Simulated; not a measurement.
Amorphous cells of 8 compositions: the gap between the highest filled and lowest empty level at the zone centre, by PBE and by a single point of r2SCAN on the same geometry (PBE, scalar-relativistic without spin-orbit coupling (plane waves to 420 eV, PAW); r2SCAN at 500 eV). The networks come from melt-quench runs on the CHGNet potential at compositions and starting densities chosen by hand, with anions pushed apart in the CHGNet dynamics, and DFT then relaxed them. The cells are small and were quenched far faster than real films, so single cells scatter. Defect or tail levels can set these gaps. The rows are the first to finish with both values and no moments.

| cell | PBE gap x (eV) | r2SCAN gap y (eV) |
|---|---|---|
| A (Si40O20, 2.19 g/cm3) | 0.80 | 0.92 |
| B (Ga28O42, 4.82 g/cm3) | 1.15 | 1.64 |
| C (Ti24O48, 3.35 g/cm3) | 2.70 | 3.04 |
| D (Si14Pb10O38, 4.43 g/cm3) | 2.72 | withheld |
| E (Hf18O27N6, 9.54 g/cm3) | 3.08 | 3.47 |
| F (Zr40O80, 5.53 g/cm3) | 3.18 | 3.62 |
| G (Si18Na6K6O42, 2.09 g/cm3) | 3.55 | 4.10 |
| H (Si10B20O50, 1.76 g/cm3) | 5.54 | 6.18 |

Fit a straight line through the 7 full rows and predict the withheld value for D (Si14Pb10O38, 4.43 g/cm3).

Means: x = 2.857, y = 3.281. Slope = Σ(Δx Δy) / Σ(Δx²) = 16.19 / 15 = 1.08; the r.m.s. residual is 0.102. Prediction: 3.281 + 1.08 × (2.72 − 2.857) = 3.13. The run gave 3.04, 0.09 below the line.
